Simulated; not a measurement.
Consider SiC in the zinc blende structure (space group F-43m, No. 216; a = 4.380 Å). Axes: x, y, z lie along the cube axes.

Computed with plane-wave PAW DFT at the PBE level (unnamed code 420 eV), no spin-orbit coupling.

Base values:

The electron mass is 0.68 mₑ along k, 0.23 mₑ across (at X) and the valence-band top at Γ comes out as 0.00, 0.00, 0.00 eV.

One thing is altered: uniaxial strain ε_zz = −2.50 %, all other strain components held at zero, atoms relaxed at fixed cell.

**Question.** Estimate the effect on the electron mass.

**Answer.** The electron mass becomes 0.64 mₑ along k, 0.23 mₑ across (at X) (base: 0.68 mₑ along k, 0.23 mₑ across (at X)).

**Question.** Predict the new valence-band top at Γ.

**Answer.** The valence-band top at Γ (three highest levels, from the VBM) changes from 0.00, 0.00, 0.00 eV to 0.00, -0.17, -0.17 eV.

The levels and masses belong to the bands next to the band gap. Masses are band curvatures over ±0.01 Å⁻¹ around the edge. Along k means along the line from Γ to the band edge. Stability against distortions was not tested.
